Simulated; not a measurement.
# MgV2O6 (space group C2/m, No. 12)

```cif
data_MgO6V2
_chemical_formula_sum 'Mg1 V2 O6'
_space_group_name_H-M_alt 'P 1'
_space_group_IT_number 1
_cell_length_a 5.23990
_cell_length_b 5.23990
_cell_length_c 6.99387
_cell_angle_alpha 97.676
_cell_angle_beta 97.676
_cell_angle_gamma 38.592
loop_
_space_group_symop_operation_xyz
  'x, y, z'
loop_
_atom_site_label
_atom_site_type_symbol
_atom_site_fract_x
_atom_site_fract_y
_atom_site_fract_z
_atom_site_occupancy
Mg1 Mg 0.00000 0.00000 0.50000 1
V1 V 0.74364 0.74364 0.80988 1
V2 V 0.25636 0.25636 0.19012 1
O1 O 0.22137 0.22137 0.89395 1
O2 O 0.77863 0.77863 0.10605 1
O3 O 0.11335 0.11335 0.28039 1
O4 O 0.88665 0.88665 0.71961 1
O5 O 0.61397 0.61397 0.62660 1
O6 O 0.38603 0.38603 0.37340 1
```

The values are results of an electronic-structure code, PBEsol, PAW, cutoff 420 eV, spin-orbit coupling left out, not measurements. Settings: 10×10×5 k-points, 0.05 eV Fermi–Dirac smearing.

```json
{
 "volume_per_atom": "13.18 Å³",
 "density": "3.11 g/cm³",
 "band_gap": "2.54 eV, indirect, A → V₂",
 "total_energy": "-1228.310 eV/atom (σ→0; compares only within this code and set-up)"
}
```

Whether these cells are dynamically stable was not tested. Seeded moments were not kept for the base. All final runs are without spin polarisation.
